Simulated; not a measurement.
Consider ZnS in the wurtzite structure (space group P6_3mc, No. 186).

```
ZnS
1.0
    3.78216     0.00000     0.00000
   -1.89108     3.27545     0.00000
    0.00000     0.00000     6.20765
Zn S
2 2
Cartesian
  0.00000   2.18363   0.00261
  1.89108   1.09182   3.10644
  0.00000   2.18363   2.32526
  1.89108   1.09182   5.42909
```

Cartesian axes are those of the cell as printed.

Computed with PBEsol (PAW, no spin-orbit coupling).

The change: the cell is stretched by 2.40 % along x with no lateral relaxation, atoms relaxed at fixed cell.

**Question.** Predict the stress tensor and what it implies for the stiffness.

**Answer.** Stress of the strained cell less that of the base (GPa, compression positive):
```
  -2.89    0.00    0.00
   0.00   -1.34    0.00
   0.00    0.00   -1.04
```

Then −Δσ_ii/ε with ε = 0.0240 gives secant stiffness values (nonlinear terms included at this strain): C11 ≈ 120 GPa, C12 ≈ 56 GPa and C13 ≈ 43 GPa.

As a check, the harmonic strain energy −½ V₀ Δσ:ε is 4.2 meV/atom; the computed energy rise is 4.2 meV/atom.

No phonon test of stability was made.
